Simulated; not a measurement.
Start of a relaxation of monoclinic HfO2 (0 1 0) on zinc-blende GaAs (1 1 1), 8 anions of the cut taken off so that formal charges cancel (film strained to the substrate, started from cuts of the bulks and a machine-learned relaxation; slabs As16Ga16 and Hf20O40, which can lie off the formulas), prepared with a machine-learned potential:

```yaml
crystal:
  lattice:
    - [7.03696, 0.00000, 0.04417]
    - [0.00000, 8.12558, 0.00860]
    - [-0.70864, -0.47903, 27.07964]
  atoms:
    - { symbol: As, position: [0.37242, 0.93560, 0.05712] }
    - { symbol: As, position: [0.37625, 0.43520, 0.05632] }
    - { symbol: As, position: [0.87168, 0.69233, 0.06886] }
    - { symbol: As, position: [0.86683, 0.19886, 0.06134] }
    - { symbol: As, position: [0.67286, 0.44387, 0.18555] }
    - { symbol: As, position: [0.67431, 0.94894, 0.18499] }
    - { symbol: As, position: [0.17812, 0.19738, 0.18411] }
    - { symbol: As, position: [0.18092, 0.69633, 0.18531] }
    - { symbol: As, position: [0.00288, 0.95012, 0.30782] }
    - { symbol: As, position: [0.00919, 0.45114, 0.30803] }
    - { symbol: As, position: [0.50702, 0.70160, 0.30468] }
    - { symbol: As, position: [0.50420, 0.20226, 0.30915] }
    - { symbol: As, position: [0.37372, 0.45633, 0.43600] }
    - { symbol: As, position: [0.34431, 0.95025, 0.43184] }
    - { symbol: As, position: [0.85758, 0.21118, 0.43721] }
    - { symbol: As, position: [0.83716, 0.70026, 0.43395] }
    - { symbol: Ga, position: [0.55580, 0.68452, 0.03137] }
    - { symbol: Ga, position: [0.54641, 0.17759, 0.02470] }
    - { symbol: Ga, position: [0.03980, 0.45283, 0.03579] }
    - { symbol: Ga, position: [0.03042, 0.94004, 0.03983] }
    - { symbol: Ga, position: [0.84280, 0.19628, 0.15446] }
    - { symbol: Ga, position: [0.84247, 0.69381, 0.15980] }
    - { symbol: Ga, position: [0.34399, 0.94516, 0.15143] }
    - { symbol: Ga, position: [0.34330, 0.44411, 0.15084] }
    - { symbol: Ga, position: [0.17098, 0.70305, 0.27681] }
    - { symbol: Ga, position: [0.16880, 0.19951, 0.27689] }
    - { symbol: Ga, position: [0.66980, 0.44572, 0.27768] }
    - { symbol: Ga, position: [0.66860, 0.95562, 0.27682] }
    - { symbol: Ga, position: [0.52522, 0.19726, 0.40277] }
    - { symbol: Ga, position: [0.51662, 0.70676, 0.39639] }
    - { symbol: Ga, position: [0.00860, 0.95242, 0.40146] }
    - { symbol: Ga, position: [0.00855, 0.45683, 0.40047] }
    - { symbol: Hf, position: [0.32229, 0.59407, 0.54612] }
    - { symbol: Hf, position: [0.83671, 0.09126, 0.54336] }
    - { symbol: Hf, position: [0.29764, 0.03761, 0.54209] }
    - { symbol: Hf, position: [0.79893, 0.53733, 0.53975] }
    - { symbol: Hf, position: [0.05098, 0.79997, 0.64299] }
    - { symbol: Hf, position: [0.55573, 0.29772, 0.64262] }
    - { symbol: Hf, position: [0.58021, 0.86596, 0.62932] }
    - { symbol: Hf, position: [0.08528, 0.36923, 0.63144] }
    - { symbol: O, position: [0.35140, 0.44530, 0.60333] }
    - { symbol: O, position: [0.84592, 0.94674, 0.60384] }
    - { symbol: O, position: [0.04232, 0.96813, 0.51154] }
    - { symbol: O, position: [0.52095, 0.48273, 0.50320] }
    - { symbol: O, position: [0.60620, 0.69425, 0.57331] }
    - { symbol: O, position: [0.10328, 0.20096, 0.57603] }
    - { symbol: O, position: [0.07186, 0.54276, 0.51553] }
    - { symbol: O, position: [0.57306, 0.04599, 0.51886] }
    - { symbol: O, position: [0.46114, 0.08332, 0.60612] }
    - { symbol: O, position: [0.97311, 0.58445, 0.60218] }
    - { symbol: O, position: [0.26162, 0.81983, 0.58468] }
    - { symbol: O, position: [0.74741, 0.32737, 0.58061] }
    - { symbol: Hf, position: [0.34494, 0.62335, 0.73570] }
    - { symbol: Hf, position: [0.84441, 0.12240, 0.73604] }
    - { symbol: Hf, position: [0.31406, 0.06116, 0.72204] }
    - { symbol: Hf, position: [0.80933, 0.56136, 0.72203] }
    - { symbol: Hf, position: [0.05624, 0.80906, 0.82642] }
    - { symbol: Hf, position: [0.55943, 0.31026, 0.82766] }
    - { symbol: Hf, position: [0.58806, 0.88121, 0.81759] }
    - { symbol: Hf, position: [0.09174, 0.38054, 0.81599] }
    - { symbol: O, position: [0.35892, 0.43597, 0.78585] }
    - { symbol: O, position: [0.85397, 0.93685, 0.78645] }
    - { symbol: O, position: [0.28456, 0.25353, 0.67687] }
    - { symbol: O, position: [0.78187, 0.74884, 0.67506] }
    - { symbol: O, position: [0.04005, 0.98798, 0.69574] }
    - { symbol: O, position: [0.53883, 0.48931, 0.69541] }
    - { symbol: O, position: [0.61499, 0.68841, 0.76782] }
    - { symbol: O, position: [0.11478, 0.18745, 0.76718] }
    - { symbol: O, position: [0.11451, 0.58748, 0.68662] }
    - { symbol: O, position: [0.61598, 0.08675, 0.68763] }
    - { symbol: O, position: [0.52364, 0.09732, 0.77733] }
    - { symbol: O, position: [0.02292, 0.59752, 0.77595] }
    - { symbol: O, position: [0.29568, 0.84308, 0.78262] }
    - { symbol: O, position: [0.79498, 0.34200, 0.78200] }
    - { symbol: O, position: [0.36205, 0.83235, 0.68273] }
    - { symbol: O, position: [0.85830, 0.33330, 0.68116] }
    - { symbol: Hf, position: [0.34612, 0.63172, 0.91840] }
    - { symbol: Hf, position: [0.86673, 0.13747, 0.91910] }
    - { symbol: Hf, position: [0.32582, 0.08619, 0.91424] }
    - { symbol: Hf, position: [0.82219, 0.58259, 0.91623] }
    - { symbol: O, position: [0.29545, 0.24477, 0.86007] }
    - { symbol: O, position: [0.79764, 0.74114, 0.86184] }
    - { symbol: O, position: [0.05205, 0.98715, 0.88061] }
    - { symbol: O, position: [0.54965, 0.48240, 0.88423] }
    - { symbol: O, position: [0.60668, 0.66921, 0.95952] }
    - { symbol: O, position: [0.11989, 0.16951, 0.95577] }
    - { symbol: O, position: [0.16694, 0.59830, 0.85918] }
    - { symbol: O, position: [0.65688, 0.09762, 0.86302] }
    - { symbol: O, position: [0.58581, 0.13320, 0.95358] }
    - { symbol: O, position: [0.08104, 0.61166, 0.94973] }
    - { symbol: O, position: [0.40424, 0.85077, 0.88389] }
    - { symbol: O, position: [0.90277, 0.35367, 0.88162] }
```

The numbers are results of PBE (plane waves to 420 eV, PAW), not measurements. Spin–orbit coupling is left out; the runs are not spin-polarised. Its k-point mesh 3×3×1, Fermi–Dirac width 0.05 eV.

Held fixed: cell quantities a, b, gamma; free forces relaxed under 0.04 eV/Å.

Question: What does it relax into, and how much energy is released?

Answer: The energy falls by 2.767 eV, and the end has space group P1.

```yaml
crystal:
  lattice:
    - [7.03637, -0.00003, 0.10123]
    - [0.00008, 8.12559, 0.00086]
    - [-0.48657, -0.50442, 26.69336]
  atoms:
    - { symbol: As, position: [0.34366, 0.94158, 0.05244] }
    - { symbol: As, position: [0.36850, 0.44457, 0.05987] }
    - { symbol: As, position: [0.87363, 0.71661, 0.06705] }
    - { symbol: As, position: [0.87428, 0.21083, 0.05711] }
    - { symbol: As, position: [0.69409, 0.46262, 0.18588] }
    - { symbol: As, position: [0.68875, 0.96840, 0.18098] }
    - { symbol: As, position: [0.19263, 0.20695, 0.18377] }
    - { symbol: As, position: [0.19530, 0.71000, 0.18539] }
    - { symbol: As, position: [0.02061, 0.96816, 0.30989] }
    - { symbol: As, position: [0.03420, 0.46662, 0.31243] }
    - { symbol: As, position: [0.52801, 0.72509, 0.30523] }
    - { symbol: As, position: [0.52864, 0.22028, 0.30695] }
    - { symbol: As, position: [0.39059, 0.47987, 0.42415] }
    - { symbol: As, position: [0.35280, 0.98365, 0.43307] }
    - { symbol: As, position: [0.85392, 0.22765, 0.44088] }
    - { symbol: As, position: [0.84366, 0.72284, 0.43845] }
    - { symbol: Ga, position: [0.54964, 0.69399, 0.03752] }
    - { symbol: Ga, position: [0.53796, 0.18730, 0.03186] }
    - { symbol: Ga, position: [0.03665, 0.47456, 0.03166] }
    - { symbol: Ga, position: [0.99282, 0.94355, 0.01314] }
    - { symbol: Ga, position: [0.86172, 0.21644, 0.15147] }
    - { symbol: Ga, position: [0.86043, 0.71276, 0.15830] }
    - { symbol: Ga, position: [0.35322, 0.95508, 0.14921] }
    - { symbol: Ga, position: [0.35982, 0.45617, 0.15484] }
    - { symbol: Ga, position: [0.19114, 0.71690, 0.27918] }
    - { symbol: Ga, position: [0.19103, 0.21421, 0.27850] }
    - { symbol: Ga, position: [0.70026, 0.46911, 0.27971] }
    - { symbol: Ga, position: [0.69433, 0.97242, 0.27448] }
    - { symbol: Ga, position: [0.53989, 0.21232, 0.39945] }
    - { symbol: Ga, position: [0.53720, 0.74382, 0.39729] }
    - { symbol: Ga, position: [0.01836, 0.96974, 0.40573] }
    - { symbol: Ga, position: [0.02554, 0.47792, 0.41008] }
    - { symbol: Hf, position: [0.30918, 0.58277, 0.54595] }
    - { symbol: Hf, position: [0.85015, 0.07211, 0.53853] }
    - { symbol: Hf, position: [0.30815, 0.02311, 0.53797] }
    - { symbol: Hf, position: [0.80673, 0.52402, 0.53140] }
    - { symbol: Hf, position: [0.05779, 0.79178, 0.64272] }
    - { symbol: Hf, position: [0.56108, 0.29097, 0.64036] }
    - { symbol: Hf, position: [0.58589, 0.85889, 0.62106] }
    - { symbol: Hf, position: [0.07915, 0.35578, 0.62706] }
    - { symbol: O, position: [0.35266, 0.42862, 0.60073] }
    - { symbol: O, position: [0.85857, 0.94086, 0.60479] }
    - { symbol: O, position: [0.05738, 0.93263, 0.51378] }
    - { symbol: O, position: [0.48961, 0.49694, 0.49214] }
    - { symbol: O, position: [0.61979, 0.65990, 0.57299] }
    - { symbol: O, position: [0.11315, 0.19012, 0.57003] }
    - { symbol: O, position: [0.08080, 0.51477, 0.50690] }
    - { symbol: O, position: [0.59790, 0.96945, 0.52708] }
    - { symbol: O, position: [0.46305, 0.08745, 0.60370] }
    - { symbol: O, position: [0.00333, 0.58088, 0.59428] }
    - { symbol: O, position: [0.28819, 0.81252, 0.58321] }
    - { symbol: O, position: [0.76188, 0.31578, 0.57678] }
    - { symbol: Hf, position: [0.33888, 0.61422, 0.73654] }
    - { symbol: Hf, position: [0.83430, 0.11282, 0.73692] }
    - { symbol: Hf, position: [0.31347, 0.05731, 0.72085] }
    - { symbol: Hf, position: [0.80641, 0.55543, 0.72113] }
    - { symbol: Hf, position: [0.04771, 0.80465, 0.82929] }
    - { symbol: Hf, position: [0.56293, 0.30214, 0.83184] }
    - { symbol: Hf, position: [0.57420, 0.87383, 0.82003] }
    - { symbol: Hf, position: [0.08129, 0.37253, 0.81740] }
    - { symbol: O, position: [0.35229, 0.43344, 0.78922] }
    - { symbol: O, position: [0.84503, 0.92850, 0.78865] }
    - { symbol: O, position: [0.27507, 0.24770, 0.67560] }
    - { symbol: O, position: [0.78035, 0.73672, 0.67184] }
    - { symbol: O, position: [0.03743, 0.98029, 0.69659] }
    - { symbol: O, position: [0.53410, 0.48306, 0.69492] }
    - { symbol: O, position: [0.60944, 0.68259, 0.76806] }
    - { symbol: O, position: [0.10788, 0.18063, 0.76816] }
    - { symbol: O, position: [0.10623, 0.57751, 0.68602] }
    - { symbol: O, position: [0.60803, 0.08202, 0.68755] }
    - { symbol: O, position: [0.52168, 0.09279, 0.77903] }
    - { symbol: O, position: [0.02101, 0.59271, 0.77769] }
    - { symbol: O, position: [0.29109, 0.83513, 0.78598] }
    - { symbol: O, position: [0.78896, 0.33610, 0.78115] }
    - { symbol: O, position: [0.35775, 0.82605, 0.68098] }
    - { symbol: O, position: [0.85240, 0.32533, 0.67867] }
    - { symbol: Hf, position: [0.32853, 0.62090, 0.92411] }
    - { symbol: Hf, position: [0.85747, 0.11969, 0.92587] }
    - { symbol: Hf, position: [0.31888, 0.08864, 0.91724] }
    - { symbol: Hf, position: [0.80917, 0.57394, 0.91667] }
    - { symbol: O, position: [0.28847, 0.24014, 0.86087] }
    - { symbol: O, position: [0.77840, 0.74303, 0.86547] }
    - { symbol: O, position: [0.03739, 0.98893, 0.88265] }
    - { symbol: O, position: [0.52165, 0.48987, 0.88534] }
    - { symbol: O, position: [0.59126, 0.64542, 0.96475] }
    - { symbol: O, position: [0.10993, 0.20743, 0.95163] }
    - { symbol: O, position: [0.11877, 0.59120, 0.86926] }
    - { symbol: O, position: [0.62876, 0.08211, 0.86961] }
    - { symbol: O, position: [0.56292, 0.15658, 0.95912] }
    - { symbol: O, position: [0.05884, 0.56582, 0.96198] }
    - { symbol: O, position: [0.37268, 0.83864, 0.89075] }
    - { symbol: O, position: [0.85304, 0.34576, 0.88080] }
```
